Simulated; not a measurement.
# HgSe, response to strain

The reference is HgSe in the zinc blende structure (space group F-43m, No. 216; a = 6.260 Å). Axes: x, y, z lie along the cube axes.

Strains are applied to the cell and any free atomic positions relax; under biaxial strain the out-of-plane vector relaxes too; under stress the whole cell relaxes.

Calculations: unnamed code, PBE, PAW, cutoff 420 eV, no spin-orbit coupling.

Notes on the quantities. energy relative to the base: free energy F; pressure: mean of the normal stresses, compression positive.

```json
[
 {"variant": "base", "space group": "F-43m (No. 216)", "energy relative to the base": "0 meV/atom", "pressure": "0.0 GPa", "volume per atom": "30.66 Å³"},
 {"variant": "biaxial strain −2.80 %, plane normal [001], relaxed out of plane", "space group": "I-4m2 (No. 119)", "energy relative to the base": "+5.7 meV/atom", "pressure": "0.7 GPa", "volume per atom": "30.12 Å³"},
 {"variant": "biaxial strain −2.08 %, plane normal [001], relaxed out of plane", "space group": "I-4m2 (No. 119)", "energy relative to the base": "?", "pressure": "0.5 GPa", "volume per atom": "?"},
 {"variant": "biaxial strain +0.48 %, plane normal [001], relaxed out of plane", "space group": "I-4m2 (No. 119)", "energy relative to the base": "+0.2 meV/atom", "pressure": "-0.1 GPa", "volume per atom": "30.74 Å³"},
 {"variant": "biaxial strain −0.24 %, plane normal [111], relaxed out of plane", "space group": "R3m (No. 160)", "energy relative to the base": "+0.1 meV/atom", "pressure": "0.1 GPa", "volume per atom": "30.57 Å³"},
 {"variant": "isotropic strain +2.47 %", "space group": "F-43m (No. 216)", "energy relative to the base": "+20 meV/atom", "pressure": "-2.6 GPa", "volume per atom": "32.99 Å³"},
 {"variant": "uniaxial strain ε_xx = −1.20 %", "space group": "I-4m2 (No. 119)", "energy relative to the base": "+0.7 meV/atom", "pressure": "0.5 GPa", "volume per atom": "30.30 Å³"},
 {"variant": "uniaxial strain ε_yy = −0.71 %", "space group": "I-4m2 (No. 119)", "energy relative to the base": "+0.3 meV/atom", "pressure": "0.3 GPa", "volume per atom": "30.45 Å³"},
 {"variant": "uniaxial strain ε_zz = +3.72 %", "space group": "I-4m2 (No. 119)", "energy relative to the base": "+6.7 meV/atom", "pressure": "-1.4 GPa", "volume per atom": "31.80 Å³"},
 {"variant": "uniaxial stress, 3 GPa tension along x", "space group": "I-4m2 (No. 119)", "energy relative to the base": "+28 meV/atom", "pressure": "–", "volume per atom": "31.14 Å³"}
]
```

**Question.** What belongs in the blanks?

**Answer.** 
- biaxial strain −2.08 %, plane normal [001], relaxed out of plane, energy relative to the base: +3.1 meV/atom
- biaxial strain −2.08 %, plane normal [001], relaxed out of plane, volume per atom: 30.27 Å³

Beyond what the load breaks, stability against distortions was not tested. All final runs are without spin polarisation.
